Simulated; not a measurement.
## hcp Ti (1 0 0) on Si0.5Ge0.5, ordered in pairs of (001) planes (0 0 1), Ga on 2 of 5 substrate sites at each interface (film strained to the substrate, started from cuts of the bulks and a machine-learned relaxation; slabs Ge26Ga4Si30 and Ti48, which can lie off the formulas)

A periodic stack without vacuum, hcp Ti (1 0 0) on Si0.5Ge0.5, ordered in pairs of (001) planes (0 0 1), Ga on 2 of 5 substrate sites at each interface (film strained to the substrate, started from cuts of the bulks and a machine-learned relaxation; slabs Ge26Ga4Si30 and Ti48, which can lie off the formulas): substrate slab Ge26Ga4Si30, film Ti48, surface cells [[0, -1], [5, 2]] and [[2, 0], [1, 3]], film strained by -4.7 and +0.3 %, outermost planes Ge/Ge and Ti/Ti as cut, which need not be the usual terminations and can put a slab off its formula.

The start was prepared with a machine-learned potential, and the result is one local minimum, with the in-plane cell held and forces under 0.04 eV/Å; the film can end far from its bulk form.

Calculation: PBE (plane waves to 420 eV, PAW). Spin–orbit coupling is left out; the runs are not spin-polarised; PBE gaps are too small against experiment. Its k-point mesh 5×2×1, Fermi–Dirac width 0.05 eV.

The interface area is 78.5 Å², the period comes out as 26.48 Å and the heights between the outermost atoms of the two slabs at the two interfaces are -1.81 and -2.39 Å (negative because Ti and substrate atoms have moved past each other, so that the slabs interpenetrate). The Ge–Ti contacts across the interfaces within 1.22 times the sum of covalent radii comes out as 46, mean 2.82 Å, the Si–Ti contacts across the interfaces within 1.22 times the sum of covalent radii is 33, mean 2.74 Å and the Ga–Ti contacts across the interfaces within 1.22 times the sum of covalent radii is 27, mean 2.81 Å.

```xyz
108
Lattice="5.6009 0.0003 0.0645 2.8185 14.0048 -0.1403 1.7573 1.4054 26.4914" Properties=species:S:1:pos:R:3 pbc="T T T"
Ge     8.5513    13.9289     4.2040
Ge     3.1757     2.9332     4.5629
Ge     5.7301     5.6163     4.2387
Ge     2.9896     8.4343     4.2172
Ge     5.7794    11.2815     4.1573
Ga     4.7552     0.0995    -0.8062
Ge     1.7077     2.8383    -0.2634
Ga     4.5532     6.5608     0.5080
Ge     7.5527     9.7975    -0.5815
Ge     5.2296    12.1880     0.5055
Ge     8.5633    14.0754     9.9249
Ge     2.9519     2.9236     9.9994
Ge     5.7098     5.7411     9.8762
Ge     2.9720     8.5031     9.7943
Ge     5.7296    11.3213     9.8277
Ge     4.4752     1.3920     5.9141
Ge     1.5284     4.2781     5.7914
Ge     4.3815     7.0663     5.7403
Ge     7.1753     9.8873     5.6832
Ge     4.4056    12.6653     5.6868
Ga     8.0394    14.8204    15.4383
Ge     2.3977     2.8176    16.0679
Ga     5.4582     6.0782    15.4747
Ge     2.2646     8.1727    17.1069
Ge     5.2407    11.3692    16.0591
Ge     4.2993     1.4738    11.5067
Ge     1.5418     4.4611    11.3463
Ge     4.2877     7.1244    11.3633
Ge     7.1790     9.9458    11.2447
Ge     4.3698    12.6967    11.3960
Si     6.0445    14.6768     1.3520
Si     6.2888     3.1219     2.0955
Si     2.3324     4.9145     1.3959
Si     5.6623     8.2569     1.8754
Si     3.0219    11.3402     1.2116
Si     1.8046     1.4532     3.3108
Si     4.2402     4.2138     2.7929
Si     7.2732     6.9414     2.8913
Si     4.2650     9.9237     2.7729
Si     6.9416    12.5830     2.4327
Si     5.7827    14.0829     7.1293
Si     5.8127     2.8443     7.2983
Si     2.9467     5.6887     7.1588
Si     5.7795     8.5046     7.0997
Si     2.9652    11.2747     7.0626
Si     1.5755     1.4829     8.6218
Si     4.3403     4.2719     8.5225
Si     7.1413     7.1301     8.4891
Si     4.3668     9.8952     8.4081
Si     7.1783    12.6939     8.4649
Si     5.7960    14.0474    12.8626
Si     5.6994     3.0441    12.7054
Si     2.8500     5.8633    12.8833
Si     5.8153     8.5251    12.6082
Si     2.9297    11.2280    12.7318
Si     1.3934     1.7592    14.0928
Si     4.3333     4.3782    14.0526
Si     7.1643     7.6913    14.3481
Si     4.4854     9.8299    14.0164
Si     7.2818    12.6201    14.3016
Ti     3.8110     1.2887    17.8514
Ti     6.5543     1.0584    17.9642
Ti     6.6425     5.8135    17.9238
Ti     6.7135    10.4762    18.1981
Ti     3.9633     6.2110    17.9129
Ti     3.8117    10.2545    18.0943
Ti     5.1490     3.6139    16.4448
Ti     8.2249     5.5693    15.6038
Ti     7.8857    10.1231    15.3325
Ti     8.0903    12.5404    16.7558
Ti     5.0942     8.5956    16.2222
Ti     5.2164    13.9848    15.4437
Ti     2.2771     0.9596    20.4681
Ti     5.1105     1.1437    20.5510
Ti     5.0599     6.0277    20.4300
Ti     5.0207    10.8654    20.4440
Ti     2.2526     5.6438    20.3888
Ti     7.9476    10.4905    21.2001
Ti     2.5607     3.6679    18.5167
Ti     5.2981     3.5123    19.0709
Ti     5.7242     8.2215    18.9926
Ti     5.2657    12.8686    18.4294
Ti     8.5994     8.1465    19.9725
Ti     8.0515    12.6348    19.3931
Ti     6.5058     1.2921    23.0860
Ti     3.6705     1.2368    22.9691
Ti     3.7689     5.7934    22.8080
Ti     4.9529    10.8598    23.3217
Ti     6.4923     6.0504    22.9640
Ti     7.6407    10.3948    23.9926
Ti     6.4678     3.5768    21.5733
Ti     3.6959     3.4740    21.3594
Ti     3.3277     8.3623    22.7744
Ti     3.6856    12.8830    21.8420
Ti     6.1426     8.5651    21.8574
Ti     6.4781    12.7753    21.8852
Ti     3.7311     1.7080    25.5899
Ti     2.1889     1.6278    28.0220
Ti     0.7019     3.9437    26.6843
Ti     9.1062     8.6834    26.6496
Ti     5.0713     6.1732    25.4235
Ti     6.3645    10.8871    26.4097
Ti     5.0819     3.6449    24.0401
Ti     2.2043     3.8255    23.9857
Ti     7.9061     6.6244    25.1887
Ti     7.9018    13.1744    24.4812
Ti     5.6452     8.5682    24.5383
Ti     5.1757    13.2633    24.9335
```
